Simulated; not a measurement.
We look at the energy of configuration A over configuration B. The value is E(A) − E(B).

Cell A: a layer of Bi (R-3m), 4 atoms, rectangular cell of 4.58 × 4.85 Å (22.2 Å²), symmetry Pmna, 3.0 Å thick under 16 Å of vacuum, in-plane vectors held at the crystal's; planes from bottom to top: Bi2 × 2; all atoms within 0.5 Å of the crystal's sites, so no reconstruction; spin state with PBE: run without spin, k-point mesh 10×10×1.
```
CELL_PARAMETERS angstrom
      4.58010     0.00000     0.00000
      0.00000     4.85048     0.00000
      0.00000     0.00000    18.94222
ATOMIC_POSITIONS crystal
  Bi 0.00000 0.07112 0.42107
  Bi 0.50000 0.50241 0.42108
  Bi 0.50000 0.57130 0.57892
  Bi 0.00000 0.00260 0.57893
```

Cell B: a sheet of composition Bi4 built on Bi (R-3m) (1 0 -1 -2), 4 atoms, all within 0.5 Å of that crystal's sites, rectangular cell of 4.58 × 4.85 Å (22.2 Å²), symmetry Pmn2₁, 3.5 Å thick under 16 Å of vacuum, in-plane vectors held at the crystal's; planes from bottom to top: Bi × 4; spin state with PBE: run without spin, k-point mesh 10×10×1.
```
CELL_PARAMETERS angstrom
      4.58010     0.00000     0.00000
      0.00000     4.85048     0.00000
      0.00000     0.00000    19.44090
ATOMIC_POSITIONS crystal
  Bi 0.00000 0.07472 0.43540
  Bi 0.50000 0.50043 0.40996
  Bi 0.50000 0.57530 0.56459
  Bi 0.00000 0.00087 0.59005
```

Computed with an electronic-structure code (plane waves, PAW), the program's default PAW set, cutoff 420 eV, 500 eV for r2SCAN. The structures are at rest with PBE, within the held lattices; other levels are single points on them. Neutral cells; Fermi-Dirac smearing of at most 0.10 eV in the solids, energies taken to zero width. The lattices are those relaxed with PBE or held as stated, so at other levels the solids can be strained, which adds to the spread. A dispersion term (D3(BJ), or D4 for r2SCAN) was computed beside these levels and is taken off wherever the name lacks it. No zero-point or thermal terms. The runs are scalar-relativistic, without spin-orbit coupling. Neither cell got a random move, so A kept the symmetry Pmna, with flat atomic planes, and B kept Pmn2₁. B is a buckled, less symmetric form of the same layer, so A may be held up only by its symmetry. Positions less symmetric than B's, which may lie lower still, weren't tried.

**Question.** Give the value at the level r2SCAN.

**Answer.** 0.03 eV for A less B, so B lies slightly lower at this level.

**Question.** How does the value move with the functional?

**Answer.** 
```json
[
 {"Method": "PBE", "value (eV)": "0.06", "less r2SCAN": "0.03"}
]
```

Both levels put the buckled form B lower, PBE by about twice as much as r2SCAN. Spin-orbit coupling, strong in Bi, is left out and could shift so small a difference.

The program is a code for electronic structure.
